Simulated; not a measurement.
Start from TiN in the rock salt structure (space group Fm-3m, No. 225; a = 4.2474 Å; relaxed with 0.1 eV smearing). Axes: x, y, z lie along the cube axes.

(Cell as relaxed with PBE.)

Levels (PAW, earlier PAW set): PBE (420 eV, scalar-relativistic without spin-orbit coupling); r2SCAN (500 eV, no spin-orbit coupling).

Each level relaxes its own structure.

```json
[
 {"base": "volume per atom", "PBE": "9.58 Å³", "r2SCAN": "9.49 Å³"},
 {"base": "lattice parameter a", "PBE": "4.247 Å", "r2SCAN": "4.234 Å"},
 {"base": "band gap", "PBE": "zero", "r2SCAN": "zero"}
]
```

One thing is altered: compressive biaxial strain of 4.88 % in the plane normal to [001], as in epitaxy on a mismatched substrate; the out-of-plane cell vector and the atoms relax.

```json
[
 {"quantity": "mean in-plane stress (compression positive)", "PBE": "+43.6 GPa", "r2SCAN": "[?]"},
 {"quantity": "energy relative to the base (free energy F)", "PBE": "+112 meV/atom", "r2SCAN": "[?]"}
]
```

Q: Predict the r2SCAN column.

A: 
- mean in-plane stress (compression positive), r2SCAN: +46.3 GPa
- energy relative to the base (free energy F), r2SCAN: +118 meV/atom

PBE's in-plane stress lies 2.7 GPa below r2SCAN's; PBE's energy relative to the base lies 5.9 meV/atom below r2SCAN's. Neither level is exact; r2SCAN is the comparison here, not a measurement.

No phonon test of stability was made. All final runs are without spin polarisation. An odd electron count without spin: TiN.
